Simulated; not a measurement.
**Response to strain in PtSe2**

The reference is PtSe$_{2}$ in the CdI2 type structure (space group P-3m1, No. 164; a = 3.7385 Å, c = 4.6350 Å; layered; relaxed with 0.1 eV smearing). Axes: x lies along a and z along c of the hexagonal cell.

Strains are applied to the cell and any free atomic positions relax; under biaxial strain the out-of-plane vector relaxes too.

Level of theory: plane-wave PAW DFT at the PBEsol-D3(BJ) level (unnamed code 420 eV), scalar-relativistic without spin-orbit coupling.

Candidates:
(a) biaxial strain −3.00 %, plane normal [001], relaxed out of plane
(b) biaxial strain −0.50 %, plane normal [001], relaxed out of plane
(c) biaxial strain −2.00 %, plane normal [001], relaxed out of plane
(d) biaxial strain +1.00 %, plane normal [001], relaxed out of plane

Notes on the quantities. in-plane stress: mean in-plane stress (compression positive).

Task: Order them by in-plane stress, lowest first.

Result: (d) biaxial strain +1.00 %, plane normal [001], relaxed out of plane (-2.1 GPa), (b) biaxial strain −0.50 %, plane normal [001], relaxed out of plane (+1.1 GPa), (c) biaxial strain −2.00 %, plane normal [001], relaxed out of plane (+4.4 GPa), (a) biaxial strain −3.00 %, plane normal [001], relaxed out of plane (+6.6 GPa)

Stability against distortions was not tested. The final runs are not spin-polarised.
